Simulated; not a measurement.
# Ca(OH)2: pressure series

The parent structure is Ca(OH)2 (space group P-3m1, No. 164; a = 3.561 Å, c = 4.768 Å; layered).

Cell and atoms are relaxed at each pressure.

The values are results of PBEsol (plane waves to 420 eV, PAW, no SOC), not measurements.

| variant | volume per atom | band gap |
|---|---|---|
| base | 10.47 Å³ | 4.19 eV |
| pressure −2 GPa | 11.51 Å³ | 3.86 eV |
| pressure −1 GPa | 10.82 Å³ | 4.07 eV |
| pressure 3 GPa | 9.80 Å³ | 4.46 eV |
| pressure 7 GPa | 9.23 Å³ | 4.72 eV |
| pressure 15 GPa | 8.49 Å³ | 5.12 eV |
| pressure 30 GPa | 7.66 Å³ | 4.92 eV |
| pressure 50 GPa | 6.97 Å³ | 4.47 eV |
| pressure 75 GPa | 6.39 Å³ | 4.04 eV |
| pressure 100 GPa | 5.94 Å³ | 3.75 eV |

Load acts through the strain it causes; cell and atoms are relaxed under it. Stability against distortions was not tested. Competing high-pressure phases were not computed. No dispersion term is included in the PBEsol runs.

The program is a first-principles code.
